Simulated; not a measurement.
Take InP in the zinc blende structure (space group F-43m, No. 216; a = 5.960 Å) as the base. Axes: x, y, z lie along the cube axes.

The values are results of PBE (PAW, without spin-orbit coupling), not measurements.

One thing is altered: the cell is stretched by 3.00 % along z with no lateral relaxation, atoms relaxed at fixed cell.

Question: Predict the stress tensor and what it implies for the stiffness.

Answer: Stress of the strained cell less that of the base (GPa, compression positive):
```
  -1.22    0.00    0.00
   0.00   -1.22    0.00
   0.00    0.00   -2.51
```

Then −Δσ_ii/ε with ε = 0.0300 gives secant stiffness values (nonlinear terms included at this strain): C33 ≈ 84 GPa, C13 ≈ 41 GPa and C23 ≈ 41 GPa.

As a check, the harmonic strain energy −½ V₀ Δσ:ε is 6.2 meV/atom; the computed energy rise is 6.3 meV/atom.

No phonon test of stability was made.
